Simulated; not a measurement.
TiO2 under load (space group P4_2/mnm), PBEsol with spin-orbit coupling, rigid bands. Condition of this run: hydrostatic pressure 5 GPa (the target of the relaxation). Band gap 1.89 eV, N_c = 9.92e19 cm⁻³ and N_v = 9.10e19 cm⁻³ at 300 K, conductivity masses along y (a = (4.55, 0.00, 0.00) Å; b = (0.00, 4.55, 0.00) Å; c = (0.00, 0.00, 2.93) Å) of 1.09 mₑ (electrons) and 1.88 mₑ (holes). Take k_BT = 0.02585 eV.

Problem. What built-in voltage has an abrupt junction with N_A = 1e17 and N_D = 1e17 cm⁻³, all dopants ionised?

Solution. V_bi = E_g/e − (k_BT/e) ln(N_c N_v/(N_A N_D)) = 1.89 − 0.02585 × 13.71 = 1.54 V, for the computed gap.

Problem. A film of it is 8 nm thick, with its normal along the direction named. Estimate the confinement energies in an infinite well.

Solution. ħ²π²/(2m t²) = 0.376 eV·nm²/(m/mₑ × t²) gives 5.39 meV for electrons and 3.13 meV for holes, so the gap would widen to about 1.90 eV. Finite barriers and nonparabolic bands lower this, and with several valleys or bands the heaviest mass along the normal sets the lowest level, not this average.

Problem. Find the intrinsic carrier density and the intrinsic Fermi level.

Solution. n_i = √(N_c N_v) exp(−E_g/2k_BT) = 9.50e19 × exp(−36.55) = 1.3e4 cm⁻³. The level lies (k_BT/2) ln(N_v/N_c) = -1 meV from mid-gap (positive towards the conduction band). Each 0.1 eV added to the gap lowers n_i by a factor of 6.9.

Rigid bands with the computed gap; masses take one relaxation time for all states.
